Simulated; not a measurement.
Results of PBE (plane waves, PAW) for K₂PtCl₆ (Fm-3m, No. 225, 9 atoms in the cell; start COD 2105524).

Settings: plane-wave cutoff 520 eV, 6×6×6 k mesh, Fermi–Dirac smearing 0.01 eV, scalar-relativistic PAW data made under PBE.

Cell (relaxed at this level):

K₂PtCl₆ has the cubic space group Fm-3m (No. 225), Pearson symbol cF36. Cell: a = b = c = 10.018 Å, α = β = γ = 90.00°. Pt on 4a sees 6 Cl at 2.346 Å (octahedral). K on 8c is coordinated by 12 Cl at 3.545 Å (cuboctahedral). Cl on 24e has 1 Pt at 2.346 Å and 4 K at 3.545 Å (square pyramidal). (Neighbours: up to the widest gap in distance over summed covalent radii, below 1.35, at either atom; cation-cation and far metal-metal contacts left out.)
(The calculation used a cell of 9 atoms; values per cell refer to that cell.)

Problem. Give the computed bulk modulus.

Solution. 
bulk modulus: 12.4 GPa

Note: the bulk modulus is −V dP/dV from two relaxed cells at ±2 % in volume; the relaxation could not lower the start's symmetry, so the cell can be a saddle point above a distorted one.

Spin–orbit coupling is not included.

It cost roughly 70 core-seconds of CPU time.
